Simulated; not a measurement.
Lattice thermal conductivity (direction average) of zinc blende InP from the phonon Boltzmann equation with three-phonon and isotope scattering, DFT at the PBEsol level; third-order constants from a 54-atom supercell out to 5.4 Å, harmonic mesh 6×6×6, k mesh 6×6×6, scattering mesh 15×15×15. Dynamical quadrupoles are not included, which affects long acoustic waves in this non-centrosymmetric crystal.

```
T (K)  κ (W/m/K)
-----  ---------
200          138
250          109
300         90.8
400         67.9
500         54.3
600         45.3
800         34.0
1000           ?
```

**Question.** Fit a power law y = A x^b to κ (y) against T (x) over the rows shown, predict the withheld row, and say how far to trust it.

**Answer.** With u = ln x and v = ln y, the means are 5.973 and 4.240, Σ(u−ū)(v−v̄) = -1.488 and Σ(u−ū)² = 1.476, so the slope is -1.01 and the intercept 10.26. The largest residual of the fit is 0.99. At x = 1000 it predicts 27.1; the computed value is 27.2, so the extrapolation misses by -0.1 (-0.6 %). The form of the fit is imposed, not derived, and one withheld row is a single test of it.

Four-phonon, boundary and defect scattering are left out; adding them would lower the computed value.

Whether this phase is the stable one at each condition was not tested.
